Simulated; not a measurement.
Mg2Ge under load (space group I4/mmm): band-edge transport data

```yaml
crystal:
  lattice:
    - [0.00000, 3.23207, 3.16695]
    - [3.23207, 0.00000, 3.16695]
    - [3.23207, 3.23207, 0.00000]
  atoms:
    - { symbol: Mg, position: [0.75000, 0.75000, 0.75000] }
    - { symbol: Mg, position: [0.25000, 0.25000, 0.25000] }
    - { symbol: Ge, position: [0.00000, 0.00000, 0.00000] }
```

Computed with r2SCAN with spin-orbit coupling, rigid bands (plane waves, PAW). Condition of this run: biaxial stress xx = yy = -2 GPa (compression positive) (the target of the relaxation). Geometry: cell and atoms relaxed with r2SCAN, then loaded as said.

The band gap is 0.30 eV, the hole conductivity mass (300 K, dilute) is 0.44 (x), 0.44 (y), 0.36 (z) mₑ and the effective density of states N_v (300 K) is 7.6e18 cm⁻³. The density-of-states mass, holes comes out as 0.45 mₑ, the Seebeck coefficient, p-type 1e19 cm⁻³, 300 K is 282 μV/K and the best p-type power factor at 300 K for τ = 10 fs (best axis; densities from 1e16 to 1e21 cm⁻³ tried, whether or not they can be reached) comes out as 14.4 μW/(cm·K²) at 3e20 cm⁻³.

Rigid bands; masses and Seebeck coefficients take one relaxation time τ for all states and one kind of carrier; polarons and phonon drag are left out.
